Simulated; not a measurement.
For 1T (CdI2-type) MgBr₂, rVV10 (plane waves, PAW) gives:

lattice constant a: 3.870 Å
c axis length: 6.223 Å

What does r²SCAN (PAW) give for the same quantities?


- lattice constant a: 3.852 Å (falls by 0.5 %)
- lattice parameter c: 6.531 Å (grows by 4.9 %)

Changes are worked out from the printed values.

Unless a cell is named, each level is at its own relaxed cell (rVV10 26.91, r²SCAN 27.98 Å³/atom).

Caveats: the cell comes from a level without a dispersion term, which matters for the spacing of layers, chains or molecules (r²SCAN). The program's density-functional and Hartree–Fock values are scalar-relativistic unless marked +SOC, with PAW data made under PBE.
